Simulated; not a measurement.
The parent structure is PbTe in the rock salt structure (space group Fm-3m, No. 225; a = 6.5695 Å). Axes: x, y, z lie along the cube axes.

All numbers come from Kohn–Sham DFT with the PBE functional, run with PAW and 420 eV plane waves, scalar-relativistic without spin-orbit coupling.

Base values:

| Item | Result |
|---|---|
| Electron mass | 0.31 mₑ along k, 0.11 mₑ across (at L) |
| Shortest interatomic distance | 3.285 Å |

One thing is altered: biaxial strain +0.83 %, plane normal [111], relaxed out of plane (Cartesian); in-plane vectors clamped, the third vector and the atoms free.

Q: What does the calculation give for the out-of-plane strain, electron mass, shortest interatomic distance and in-plane stress after the change?

A: The out-of-plane strain comes out as -0.85 %; the electron mass becomes 0.33 mₑ along k, 0.11 mₑ across (at L) (base: 0.31 mₑ along k, 0.11 mₑ across (at L)); the shortest interatomic distance grows by 0.009 Å (3.285 Å → 3.294 Å); the mean in-plane stress (compression positive) amounts to -0.5 GPa.

Spin-orbit coupling, missing from the scalar runs, can matter with Pb and Te. The levels and masses belong to the bands next to the band gap. Effective masses come from finite differences of ±0.01 Å⁻¹. Along k means along the line from Γ to the band edge. Whether these cells are dynamically stable was not tested.
